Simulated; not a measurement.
## A computed series for SrCl2: response to strain

Start from SrCl₂ in the fluorite structure (space group Fm-3m, No. 225).

```
SrCl2
1.0
    0.00000     3.52050     3.52050
    3.52050     0.00000     3.52050
    3.52050     3.52050     0.00000
Sr Cl
1 2
Direct
  0.00000   0.00000   0.00000
  0.25000   0.25000   0.25000
  0.75000   0.75000   0.75000
```

Cartesian axes are those of the cell as printed.

Strains are applied to the cell and any free atomic positions relax; under biaxial strain the out-of-plane vector relaxes too.

Computed with PBE, PAW, 420 eV (no SOC).

Notes on the quantities. energy relative to the base: free energy F.

```tsv
biaxial strain, plane normal [001], relaxed out of plane (%)	energy relative to the base (meV/atom)
0	0.0
0.5	0.3
1	?
1.5	3.0
2	5.2
2.5	8.1
3	11.6
```

Q: Fit ΔE = Aε² + Bε³ (ε in %) to the rows shown and predict the withheld row.

A: Least squares on the printed values gives A = 1.34 and B = -0.018 meV/atom (largest residual 0.0 meV/atom); this predicts 1.3 meV/atom, and the run gives 1.3 meV/atom, in agreement.

No phonon test of stability was made.
